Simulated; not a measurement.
An input (r2SCAN/PAW, no SOC):

Input:
```yaml
crystal:
  lattice:
    - [2.8120814558, 0, 0]
    - [-1.4060407279, 2.4353339782, 0]
    - [0, 0, 5.6104518574]
  atoms:
    - { symbol: Si, position: [0.3333333333, 0.6666666667, 0.0161007186] }
    - { symbol: Si, position: [0.6666666667, 0.3333333333, 0.5161007186] }
    - { symbol: N, position: [0.3333333333, 0.6666666667, 0.3586992814] }
    - { symbol: N, position: [0.6666666667, 0.3333333333, 0.8586992814] }
basis: { ecutwfc: 500, ecutrho_ratio: 4, xc_grid: 4, fft_grid_basis: typed }
kpoints: { mp_grid: { grid: [19, 19, 8] } }
hamiltonian:
  xc: r2scan
  dispersion: none
  pseudopotentials: { kind: paw }
scf: { occupations: { method: fermi_dirac, width: 0.05 }, convergence: { dr2_threshold: 0.0000000004 } }
output: { forces: true, stress: true }
checkpoint: { write: state.ck, write_every: 1000 }
```

Which symmetry and how many k-points will the program report, and about how many plane waves at Γ?

Space group P63mc (ITA 186) with 12 operations, k-points 200 of 2888, and 957 plane waves at Γ.

No phonon test of stability was made. The final runs are not spin-polarised. The cell was made from SiC by this change: C → N; the result is a hypothetical phase, not in the database extracts checked. On relaxing, SiN stretched markedly along c but kept the parent's space group, with each atom still bonded to four of the other element.
